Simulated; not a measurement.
Start from HfO2 (space group P4_2/nmc, No. 137; a = 3.568 Å, c = 5.167 Å).

The change: a negative pressure, −1 GPa.

Levels (PAW, earlier PAW set): PBEsol (420 eV, without spin-orbit coupling); HSE06 (420 eV, without spin-orbit coupling).

The geometry is relaxed with PBEsol.

| Quantity | Result |
|---|---|
| PBEsol band gap | 4.58 eV |

Q: What does HSE06 give at this geometry for the band gap?

A: The band gap increases by 1.77 eV (4.58 eV → 6.35 eV).

Single points use the geometry relaxed with PBEsol. HSE06 gaps are upper bounds (no full band path). With Hf present, leaving out spin-orbit coupling can change the band edges. Load acts through the strain it causes; cell and atoms are relaxed under it. No phonon test of stability was made. This is not the structure that HfO2 has at room temperature and ambient pressure.
